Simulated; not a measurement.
A computed series for Eu: response to strain

The parent structure is Eu in the bcc (W type) structure (space group Im-3m, No. 229; a = 4.388 Å; ferromagnetic; relaxed with 0.1 eV smearing). Axes: x, y, z lie along the cube axes.

Strains are applied to the cell and any free atomic positions relax; under biaxial strain the out-of-plane vector relaxes too; under stress the whole cell relaxes.

All numbers come from Kohn–Sham DFT with the PBE functional, run with PAW and 420 eV plane waves, no SOC.

Notes on the quantities. pressure: mean of the normal stresses, compression positive.

| change | volume per atom | space group | largest site moment | pressure |
|---|---|---|---|---|
| base | 42.26 Å³ | Im-3m (No. 229) | 7.03 μB | 0.0 GPa |
| biaxial strain −0.51 %, plane normal [001], relaxed out of plane | 42.21 Å³ | I4/mmm (No. 139) | 7.03 μB | 0.0 GPa |
| biaxial strain −3.91 %, plane normal [110], relaxed out of plane | 39.52 Å³ | Fmmm (No. 69) | 6.98 μB | 1.0 GPa |
| biaxial strain +0.37 %, plane normal [110], relaxed out of plane | 42.52 Å³ | Fmmm (No. 69) | 7.03 μB | -0.1 GPa |
| isotropic strain −4.41 % | 36.91 Å³ | Im-3m (No. 229) | 6.96 μB | 2.4 GPa |
| isotropic strain −3.65 % | 37.80 Å³ | Im-3m (No. 229) | 6.97 μB | 1.9 GPa |
| isotropic strain −0.63 % | 41.47 Å³ | Im-3m (No. 229) | 7.02 μB | 0.3 GPa |
| uniaxial strain ε_zz = +0.84 % | 42.61 Å³ | I4/mmm (No. 139) | 7.03 μB | -0.1 GPa |
| tensor shear ε_xz = −1.71 % | 42.25 Å³ | Fmmm (No. 69) | 7.02 μB | 0.0 GPa |
| uniaxial stress, 3 GPa compression along x | 39.75 Å³ | I4/mmm (No. 139) | 7.08 μB | – |

Other magnetic orders, which the real material may have, were not ruled out. The state of the 4f shell was not checked for lower solutions. Stability under load was not tested beyond the relaxation.
